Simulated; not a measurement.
Cell and atoms of molten Nb$_{24}$O$_{24}$: The frame is taken from the liquid, at a set temperature of 2600 K (mean kinetic temperature of the stretch 2630 K), run with the CHGNet potential and a short-range wall. O atoms were pushed apart under 1.9 Å during the dynamics, to hinder bonds among them. The volume is set by the preparation, not predicted. It is a model cell: composition and starting density were chosen by hand, and all elements were melted together. Formal charges leave 72 electrons over. Levels lie close to the Fermi energy in this frame, and no moments were tried. The stretch lasted under a few ps.

```xyz
48
Lattice="8.6746 0.0000 0.0000 0.0000 8.6746 0.0000 0.0000 0.0000 8.6746" Properties=species:S:1:pos:R:3 pbc="T T T"
Nb     2.0661     3.6427     7.2798
Nb     3.2983     4.4935     5.0440
Nb     0.4992     1.1886     2.8490
Nb     6.6032     5.5427     4.6446
Nb     6.6076     3.4782     0.7031
Nb     4.1575     0.8730     1.0914
Nb     6.6508     7.8505     8.0815
Nb     0.7066     1.0657     8.6379
Nb     2.5032     1.6354     4.8736
Nb     8.1410     4.1981     6.9157
Nb     2.9854     4.0438     2.0237
Nb     6.8114     0.2288     2.0323
Nb     0.7368     3.8037     4.5907
Nb     0.1497     7.0930     6.2593
Nb     3.0218     0.0513     7.3794
Nb     5.7171     2.0383     6.8913
Nb     3.5427     5.8301     7.5401
Nb     6.6049     0.2024     4.7695
Nb     6.5785     3.1780     3.4422
Nb     4.3564     6.8038     4.3689
Nb     0.4422     4.3970     0.9387
Nb     2.0121     7.5498     3.2626
Nb     5.2616     5.5692     1.8458
Nb     8.2787     6.6755     3.0010
O      2.4834     5.4264     0.4449
O      8.5139     2.5871     1.5643
O      4.4448     3.7444     3.4447
O      4.6496     7.2922     8.4306
O      4.7118     5.7722     5.8874
O      6.6478     6.8849     1.2415
O      1.5026     5.0574     2.8610
O      1.5079     8.5689     4.9445
O      4.0562     7.6702     2.2867
O      4.0905     2.0509     7.9103
O      6.3620     7.2473     3.3077
O      5.8661     1.1753     0.3466
O      1.5524     5.3615     6.2645
O      3.8087     8.3623     5.5365
O      2.8232     0.8171     3.3184
O      0.2698     8.1166     1.4980
O      6.5913     7.7277     6.2241
O      7.6215     2.7201     5.5710
O      5.2801     1.3937     2.6850
O      4.9665     4.6199     0.0117
O      2.3591     2.9654     0.7011
O      2.0582     1.5816     6.9144
O      5.3504     2.0448     5.1273
O      7.6000     6.0685     7.6741
```

These are PBE, scalar-relativistic without spin-orbit coupling (plane waves to 420 eV, PAW) values and carry that method's errors. Sampling: one k-point at (1/4, 1/4, 1/4); Fermi-Dirac width 0.1 eV; no spin polarisation. One k-point is coarse where levels lie close to the Fermi energy, as here: forces can move by some tenths of an eV/Å on a denser mesh.

Question: What static pressure (without the ions' kinetic part) does the frame have on this sampling and cutoff?

Answer: 4.68 GPa

Question: What forces act on the atoms?

Answer: 
```
atom     Fx     Fy     Fz
----  -----  -----  -----
Nb1   -0.60  -2.37   2.39
Nb2   -0.15  -0.49  -1.36
Nb3    0.13  -0.21   2.01
Nb4   -0.14  -0.75   2.03
Nb5   -0.11  -1.19  -1.66
Nb6   -2.31  -1.30   2.30
Nb7    0.75  -0.33   2.48
Nb8   -0.58  -0.61  -0.06
Nb9    0.87   1.32   2.73
Nb10  -1.56   0.09   0.13
Nb11   1.36   1.29   3.28
Nb12  -0.22  -0.34  -0.85
Nb13  -1.89   0.37  -1.77
Nb14   0.15   0.24  -1.37
Nb15   2.82  -2.35   0.40
Nb16   1.63   0.89   2.64
Nb17   0.20   0.58  -0.01
Nb18  -0.06   2.61  -2.01
Nb19  -0.78  -0.81   0.21
Nb20  -1.25   5.41  -3.89
Nb21   0.74  -0.58   0.31
Nb22   1.90  -0.45   0.26
Nb23   1.41   0.08   1.51
Nb24   0.77  -2.31  -1.40
O25   -1.68  -0.53   0.26
O26   -0.47   0.07  -0.76
O27   -0.35   0.45  -0.61
O28   -0.70   1.37  -1.47
O29    2.35  -1.53   2.73
O30    0.96   1.13  -2.58
O31   -1.60   1.70   0.53
O32   -2.60  -0.76   0.12
O33   -1.00  -0.36  -0.03
O34   -0.35  -0.72  -0.09
O35   -1.60   1.24   3.30
O36    3.42   0.35  -0.84
O37    0.33   0.81   0.52
O38    0.99   0.03   0.84
O39   -0.36  -0.39  -5.07
O40    0.63   1.03  -0.40
O41    1.00  -2.56  -1.51
O42    0.91   0.60   0.13
O43    1.07   0.02   0.75
O44    0.45   0.37   0.83
O45   -1.58  -2.20  -2.02
O46   -3.68   1.90  -0.34
O47   -0.62  -0.52  -2.57
O48    1.39  -0.29   0.00
```
(forces in eV/Å)
